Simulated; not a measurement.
The parent structure is AlN in the zinc blende structure (space group F-43m, No. 216).

```xyz
2
Lattice="0.0000 2.2013 2.2013 2.2013 0.0000 2.2013 2.2013 2.2013 0.0000" Properties=species:S:1:pos:R:3 pbc="T T T"
N      3.3019     3.3019     3.3019
Al     0.0000     0.0000     0.0000
```

The other end (x = 1) is GaN in the zinc blende structure (space group F-43m, No. 216): 11.77 Å³/atom, gap 1.54 eV; this end may not be an ambient phase.

Calculations: PBE (PAW; 420 eV plane waves; without spin-orbit coupling), earlier PAW set.

Before the change:

Band gap: 3.31 eV
Shortest interatomic distance: 1.906 Å

It is then changed as follows: a fraction x = 0.25 of the Al sites is given to Ga, ordered in a cell of 8 atoms (starting symmetry Pmm2) and fully relaxed.

Starting cell:

```xyz
8
Lattice="0.0000 -2.2200 -2.2200 -4.4400 0.0000 0.0000 0.0000 4.4400 -4.4400" Properties=species:S:1:pos:R:3 pbc="T T T"
N     -1.1100    -1.1100    -1.1100
N     -3.3300     3.3300    -3.3300
N     -1.1100     1.1100    -3.3300
N     -3.3300     1.1100    -1.1100
Al     0.0000     0.0000     0.0000
Al    -2.2200     2.2200    -4.4400
Ga     0.0000     2.2200    -2.2200
Al    -2.2200     0.0000    -2.2200
```

**Question.** Predict the new band gap.

**Answer.** The band gap drops by 0.16 eV (3.31 eV → 3.15 eV).

**Question.** Predict the new shortest interatomic distance.

**Answer.** The shortest interatomic distance falls by 0.0055 Å, from 1.906 Å to 1.901 Å.

Each cell is one ordered arrangement of few atoms, which overstates ordering effects compared with a random alloy. No phonon test of stability was made. This is not the structure that AlN has at room temperature and ambient pressure. This is not the structure that GaN has at room temperature and ambient pressure.
